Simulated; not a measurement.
Gaps of 7 crystals under uniaxial stress along [001]

Cells relaxed with r2SCAN to the stress (compression positive), bands by r2SCAN with spin-orbit coupling, rigid bands (plane waves, PAW). The strain is along the load.

```
Crystal                       gap unloaded (eV)  tension (GPa)  strain (%)  gap (eV)  compression (GPa)  strain (%)  gap (eV)
----------------------------  -----------------  -------------  ----------  --------  -----------------  ----------  --------
diamond-structure Si (Fd-3m)              0.756          -1.00        0.74     0.709               1.00       -0.75     0.653
zincblende CdS (F-43m)                    1.530          -2.00        6.12     1.402               1.00       -4.55     1.438
zincblende GaP (F-43m)                    1.819          -1.00        0.92     1.766               1.00       -0.95     1.703
zincblende BeTe (F-43m)                   2.087          -1.00        1.23     2.036               1.00       -1.26     1.966
zincblende ZnS (F-43m)                    2.686          -1.00        1.62     2.638               2.00       -3.68     2.623
rocksalt MgS (Fm-3m)                      3.433          -1.00        0.79     3.391               2.00       -1.41     3.364
zincblende BeS (F-43m)                    3.559          -2.00        1.53     3.489               1.00       -0.78     3.475
```

### Question
Work out the change of the gap per unit strain on each side. Which crystal answers most strongly to tension, and does the size follow the gap?

### Answer
| Crystal | tension (eV) | compression (eV) |
|---|---|---|
| Si (Fd-3m) | -6.4 | 14 |
| CdS (F-43m) | -2.1 | 2.0 |
| GaP (F-43m) | -5.8 | 12 |
| BeTe (F-43m) | -4.1 | 9.6 |
| ZnS (F-43m) | -3.0 | 1.7 |
| MgS (Fm-3m) | -5.3 | 4.9 |
| BeS (F-43m) | -4.6 | 11 |

Strongest under tension, with those that 0.01 eV in the gaps can't tell from it: Si (Fd-3m), GaP (F-43m), MgS (Fm-3m), BeS (F-43m). The rank correlation of the size under tension with the unloaded gap is -0.18. In 7 of 7 crystals the two values differ in sign, which marks a turning point of the gap near zero load.

Gaps are resolved to about 0.01 eV, and the values are means up to the load shown; the lowest valley can differ between crystals and loads. Every relaxation keeps its starting phase, so transitions and fracture can't show.

CdS (F-43m) is not the form stable at room temperature and pressure; it is a metastable, high-pressure, high- or low-temperature or hypothetical form.
